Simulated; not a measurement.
InP: thickness series

Take InP in the zinc blende structure (space group F-43m, No. 216) as the base.

```xyz
2
Lattice="0.0000 2.9535 2.9535 2.9535 0.0000 2.9535 2.9535 2.9535 0.0000" Properties=species:S:1:pos:R:3 pbc="T T T"
P      4.4303     4.4303     4.4303
In     0.0000     0.0000     0.0000
```

Cartesian axes are those of the cell as printed.

Free-standing slabs (2 atom(s) a layer) normal to [110] with 15 Å of vacuum; in-plane cell held at bulk. Atoms were relaxed from the bulk cut with its symmetry kept, so the single layer stays flat and slabs with an odd number of layers keep a mirror plane through the middle layer; buckling that breaks this symmetry was not tried and could change their gaps.

Level of theory: r2SCAN (PAW; 500 eV plane waves; spin-orbit coupling left out).

Before the change:

| Item | Value |
|---|---|
| Band gap | 1.03 eV |

The aim is a band gap between 2.00 eV and 2.16 eV. Which of these changes reaches it?
(A) 2 layers
(B) 3 layers
(C) 1 layer
(D) 7 layers
(E) 6 layers

A, 2 layers. It gives 2.10 eV; 7 layers gives 1.37 eV; 6 layers gives 1.44 eV; 1 layer gives 0.32 eV; 3 layers gives 0.93 eV. Changes not listed may reach it too

No phonon test of stability was made.
